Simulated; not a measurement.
Base system: WS$_{2}$ in the 2H-MoS2 type structure (space group P6_3/mmc, No. 194; a = 3.1148 Å, c = 11.7731 Å; layered, stacked along the Cartesian z axis). Axes: x lies along a and z along c of the hexagonal cell.

Level of theory: PBEsol-D3(BJ), no spin-orbit coupling.

Strains are applied to the cell and any free atomic positions relax; under stress the whole cell relaxes.

One change was made to it. Results:

```csv
quantity,base,after
hole mass,"0.96 mₑ along c, 0.46 mₑ across (at Γ)","0.95 mₑ along z, 0.46 mₑ across (at Γ)"
energy relative to the base (free energy F),0 meV/atom,+0.4 meV/atom
band gap,0.65 eV,0.66 eV
```

Task: Name the change that was made.
(A) tensor shear ε_yz = +2.16 %
(B) uniaxial stress, 5 GPa compression along x
(C) tensor shear ε_xz = +0.73 %
(D) isotropic strain +1.04 %

Result: C, tensor shear ε_xz = +0.73 %. For comparison, the energy relative to the base in the other runs: isotropic strain +1.04 % gives +4.5 meV/atom; tensor shear ε_yz = +2.16 % gives +3.2 meV/atom; uniaxial stress, 5 GPa compression along x gives +4.4 meV/atom.

Spin-orbit coupling, missing from the scalar runs, can matter with W. Effective masses come from finite differences of ±0.01 Å⁻¹. Stability under load was not tested beyond the relaxation.
